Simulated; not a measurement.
Starting structure for H on the 1x1 (0001) surface of hcp Y, one in a 1x1 cell, started at the site 'hollow Y-Y-Y'.

```yaml
crystal:
  lattice:
    - [3.65768, 0.00000, 0.00000]
    - [-1.82884, 3.16765, 0.00000]
    - [0.00000, 0.00000, 28.00000]
  atoms:
    - { symbol: Y, position: [0.66667, 0.33333, 0.34940] }
    - { symbol: Y, position: [0.33333, 0.66667, 0.44821] }
    - { symbol: Y, position: [0.66667, 0.33333, 0.55179] }
    - { symbol: Y, position: [0.33333, 0.66667, 0.65060] }
    - { symbol: H, position: [0.00000, 0.00000, 0.68060] }
```

Level of theory: PBE (plane waves to 420 eV, PAW).

Set-up: 5 atoms, 8.4 Å thick at the start under the adsorbate (thin: gaps and levels are the slab's own); mesh 10x10x1; 0.1 eV smearing; dipole correction on; 2 atoms held, the rest relaxed; start symmetry kept, larger cells not searched; no spin, no spin-orbit, no U, no dispersion correction. Held atoms (counted from 1): 1, 2.

Question: Which atoms move most when this structure relaxes, how far, and what energy is gained?

Answer: the energy falls by 0.059 eV. At the end it is bonded to 3 Y. In PBE it is, or lies within 0.03 eV of, the lowest of the starts that converged. Moves over a fifth of the largest (Å, atoms counted from 1):

```csv
atom,Δx,Δy,Δz
H5,0.00,0.00,0.28
Y4,0.00,0.00,0.12
```

Path of the relaxation:

```json
[
 {"step": "1", "E − E_final (eV)": "0.059", "largest force component (eV/Å)": "0.442"},
 {"step": "2", "E − E_final (eV)": "0.008", "largest force component (eV/Å)": "0.128"},
 {"step": "3", "E − E_final (eV)": "0.000", "largest force component (eV/Å)": "0.013"},
 {"step": "4", "E − E_final (eV)": "0.000", "largest force component (eV/Å)": "0.013"},
 {"step": "5", "E − E_final (eV)": "0.000", "largest force component (eV/Å)": "0.002"}
]
```
